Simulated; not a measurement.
Start from SiO$_{2}$ in the rutile structure (space group P4_2/mnm, No. 136; a = 4.1852 Å, c = 2.6688 Å).

Computed with DFT with r2SCAN, PAW potentials and a 500 eV plane-wave cutoff, scalar-relativistic without spin-orbit coupling.

Before the change:

| Property | Result |
|---|---|
| c/a ratio | 0.638 |
| Valence-band top at Γ | 0.00, -0.88, -0.88 eV |
| Electron mass | 0.38 mₑ along c, 0.48 mₑ across (at Γ) |
| Volume per atom | 7.79 Å³ |

It is then changed as follows: cell and atoms relaxed at a pressure of 50 GPa.

Question: Predict the new c/a ratio.

Answer: The c/a ratio grows by 0.011 to 0.649.

Question: How does this affect the valence-band top at Γ?

Answer: The valence-band top at Γ (three highest levels, from the VBM) becomes 0.00, -0.99, -0.99 eV (base: 0.00, -0.88, -0.88 eV).

Question: Estimate the effect on the electron mass.

Answer: The electron mass becomes 0.25 mₑ along c, 0.81 mₑ across (at Γ) (base: 0.38 mₑ along c, 0.48 mₑ across (at Γ)).

Question: What does the calculation give for the volume per atom after the change?

Answer: The volume per atom falls by 0.90 Å³, from 7.79 Å³ to 6.89 Å³.

The levels and masses belong to the bands next to the band gap. Load acts through the strain it causes; cell and atoms are relaxed under it. Effective masses come from finite differences of ±0.01 Å⁻¹. Whether these cells are dynamically stable was not tested. No other phases were tried under pressure.
